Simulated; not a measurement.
**MoSe2: two layers a cell, second turned by 180° and shifted by a/√3 the other way, start P6_3/mmc**

The reference is MoSe₂ in the 2H-MoS2 type structure (space group P6_3/mmc, No. 194; a = 3.2770 Å, c = 12.7310 Å; layered, stacked along the Cartesian z axis).

The change: the layers are restacked (two layers a cell, second turned by 180° and shifted by a/√3 the other way, start P6_3/mmc; a/√3 is a third of the long diagonal of a hexagonal layer's cell, and shifts in brackets are in units of the in-plane vectors) and relaxed.

Level of theory: plane-wave PAW DFT at the PBE-D3(BJ) level (unnamed code 420 eV), spin-orbit coupling left out, earlier PAW set. Settings: 12×12×3 k-points, 0.05 eV Fermi–Dirac smearing.

| quantity | base | changed | shift |
|---|---|---|---|
| volume per atom | 19.73 Å³ | 19.97 Å³ | +0.24 Å³ |
| lattice parameter a | 3.277 Å | 3.285 Å | +0.008 Å |
| c/a ratio | 3.885 | 3.901 | +0.016 |
| shortest interatomic distance | 2.526 Å | 2.527 Å | +0.001 Å |
| energy relative to the base (σ→0) | 0 meV/atom | +9 meV/atom | +9 meV/atom |
| band gap | 0.74 eV | 0.81 eV | +0.063 eV |
| width of the top valence band | 1.39 eV | 1.30 eV | -0.09 eV |

No phonon test of stability was made.
